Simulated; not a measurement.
Cost and result by functional for the adsorption energy of O on the 1x1 (110) surface of zinc-blende GaAs (cut with top plane As + Ga), one in a 2x1 cell, started at the site 'hollow As', in the program (plane waves, PAW). Single points on the PBE structure, on one kind of machine; costs are rough ratios of the slab run's core time (references not counted) to the cheapest single point. r2SCAN's cost holds its higher cutoff (500 against 420 eV). Differences are taken against r2SCAN for comparison alone: no measured value is at hand, so the table doesn't rank accuracy. The points keep PBE's geometry, so the relaxation of a polaron and the settling of charge on one site are left out.

Model: 21-atom slab, 8.6 Å thick at the start under the adsorbate (thin: gaps and levels are the slab's own), 3x4x1 mesh, Fermi-Dirac 0.01 eV, dipole correction, 8 atoms held, the rest relaxed; start symmetry kept, larger cells not searched; spin-polarised, no spin-orbit, no U, no dispersion correction. The starting moment vanished. At the end it is bonded to As + 2 Ga. In PBE it is, or lies within 0.03 eV of, the lowest of the starts that converged. These notes are the PBE run's. r2SCAN: The program's check for a lower electronic state was not made. Adsorption energies are against ½ O2(g). A negative adsorption energy means that the adsorbate is more stable on the surface than in its reference.

```csv
functional,relative cost,adsorption energy (eV),less r2SCAN (eV)
RPBE,1,-0.38,0.01
r2SCAN,2,-0.39,0.00
PBE (the relaxed run's value),–,-0.54,-0.15
```

The values span 0.16 eV, while the single points' costs differ by a factor of roughly 2. Differences are of unrounded values.

The program is an electronic-structure code.
